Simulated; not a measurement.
InP (R3m), r2SCAN with spin-orbit coupling, rigid bands run with an electronic-structure code: Condition of this run: biaxial stress in (111) of -4 GPa (compression positive) (the target of the relaxation). band gap 0.64 eV, N_c = 4.57e17 cm⁻³ and N_v = 9.93e18 cm⁻³ at 300 K, conductivity masses of 0.0727 mₑ (electrons) and 0.304 mₑ (holes), averaged over directions (under this stress holes are far lighter along [111] than in the (111) plane). Take k_BT = 0.02585 eV.

Problem. What thermal injection velocity √(2k_BT/πm) limits a ballistic channel?

Solution. 2.00e7 cm/s for electrons and 9.76e6 cm/s for holes, a ratio of √(m_h/m_e) = 2.04, for dilute carriers and the direction-averaged masses. Holes moving in the (111) plane are slower than this, and those along [111] faster.

Problem. Find the intrinsic carrier density and the intrinsic Fermi level.

Solution. n_i = √(N_c N_v) exp(−E_g/2k_BT) = 2.13e18 × exp(−12.38) = 9.0e12 cm⁻³. The level lies (k_BT/2) ln(N_v/N_c) = 40 meV from mid-gap (positive towards the conduction band). Each 0.1 eV added to the gap lowers n_i by a factor of 6.9.

Problem. A film of it is 5 nm thick. Estimate the confinement energies in an infinite well.

Solution. ħ²π²/(2m t²) = 0.376 eV·nm²/(m/mₑ × t²) gives 207 meV for electrons and 49.5 meV for holes, so the gap would widen to about 0.90 eV. Finite barriers and nonparabolic bands lower this, and with several valleys or bands the heaviest mass along the normal sets the lowest level, not this average. The hole value in particular depends strongly on the film's orientation.

Rigid, parabolic bands with the computed gap, which r2SCAN tends to put too low, so that n_i comes out too high; masses take one relaxation time for all states. Geometry: cell and atoms relaxed with PBEsol.
